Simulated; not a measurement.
# BaTiO3, response to strain

Base system: BaTiO3 (space group P4mm, No. 99; a = 3.9851 Å, c = 4.2043 Å). Axes: x, y, z lie along a, b, c of the conventional cell.

Strains are applied to the cell and any free atomic positions relax; under biaxial strain the out-of-plane vector relaxes too; under stress the whole cell relaxes.

All numbers come from PBE (plane waves to 420 eV, PAW, no spin-orbit coupling), earlier PAW set.

Notes on the quantities. pressure: mean of the normal stresses, compression positive.

| case | gap character | smallest direct gap | band gap | pressure |
|---|---|---|---|---|
| base | indirect, A → Γ | 2.39 eV | 1.85 eV | 0.0 kbar |
| biaxial strain −0.81 %, plane normal [001], relaxed out of plane | indirect, A → Γ | 2.48 eV | 1.87 eV | 12.0 kbar |
| biaxial strain −0.56 %, plane normal [001], relaxed out of plane | indirect, A → Γ | 2.45 eV | 1.86 eV | 8.3 kbar |
| isotropic strain −2.12 % | indirect, A → Γ | 2.40 eV | 1.93 eV | 95.2 kbar |
| isotropic strain −0.31 % | indirect, A → Γ | 2.40 eV | 1.86 eV | 11.9 kbar |
| uniaxial strain ε_xx = +0.43 % | indirect, R → Γ | 2.38 eV | 1.84 eV | -6.3 kbar |
| uniaxial stress, 3 GPa compression along z | indirect, A → Γ | 2.20 eV | 1.84 eV | – |

Beyond what the load breaks, stability against distortions was not tested. The final runs are not spin-polarised. Labels are those of the standard path for the cell's own space group.

The program is a quantum-chemistry and plane-wave code.
